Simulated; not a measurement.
Diamond-type Si, strained to I4_1/amd, r2SCAN with spin-orbit coupling, rigid bands: Condition of this run: biaxial stress in (001) of 1.8 GPa (compression positive) (the target of the relaxation). band gap 0.62 eV, N_c = 2.02e19 cm⁻³ and N_v = 1.01e19 cm⁻³ at 300 K, conductivity masses along z (a = (0.00, 2.69, 2.74) Å; b = (2.69, 0.00, 2.74) Å; c = (2.69, 2.69, 0.00) Å) of 0.209 mₑ (electrons) and 0.318 mₑ (holes). Take k_BT = 0.02585 eV.

Task: A film of it is 8 nm thick, with its normal along the direction named. Estimate the confinement energies in an infinite well.

Result: ħ²π²/(2m t²) = 0.376 eV·nm²/(m/mₑ × t²) gives 28.1 meV for electrons and 18.5 meV for holes, so the gap would widen to about 0.67 eV. Finite barriers and nonparabolic bands lower this, and among valleys or bands with the same edge energy the heaviest mass along the normal sets the lowest level, not this average. Where strain splits the edges, their splitting counts too.

Task: What built-in voltage has an abrupt junction with N_A = 1e17 and N_D = 1e18 cm⁻³, all dopants ionised?

Result: V_bi = E_g/e − (k_BT/e) ln(N_c N_v/(N_A N_D)) = 0.62 − 0.02585 × 7.62 = 0.42 V. It follows the computed gap one for one.

Task: What thermal injection velocity √(2k_BT/πm) limits a ballistic channel along the direction named?

Result: 1.18e7 cm/s for electrons and 9.54e6 cm/s for holes, a ratio of √(m_h/m_e) = 1.23, for dilute carriers.

Rigid, parabolic bands with the computed gap; masses take one relaxation time for all states. Geometry: cell and atoms relaxed with PBEsol.
